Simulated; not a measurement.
A calculation on MoN (P6₃/mmc, No. 194, 8 atoms in the cell; start mp-1078389; a measured phase of this formula has another space group) returned lattice constant a 2.818 Å, lattice parameter c 11.229 Å, cohesive energy 7.76 eV/atom.

### Question
Which level of theory produced these numbers?
(A) PBEsol
(B) PBE-D3(BJ)
(C) LDA
(D) PBE

### Answer
C, LDA

The others give: PBE 2.859 Å, 11.398 Å, 6.18 eV/atom; PBE-D3(BJ) 2.836 Å, 11.335 Å, 6.66 eV/atom; PBEsol 2.832 Å, 11.295 Å, 6.87 eV/atom.

Unless a cell is named, each level is at its own relaxed cell (LDA 9.65, PBE 10.09, PBE-D3(BJ) 9.87, PBEsol 9.81 Å³/atom).

The crystal itself was run without spin with PBE, PBE-D3(BJ), PBEsol, LDA; a magnetic state was not tried in these runs.

Caveats: the relaxation could not lower the start's symmetry, so the cell can be a saddle point above a distorted one (PBE, PBE-D3(BJ), PBEsol, LDA). The program's density-functional and Hartree–Fock values are scalar-relativistic unless marked +SOC, with PAW data made under PBE.

A start named mp-… is a Materials Project structure, which need not be a measured phase.
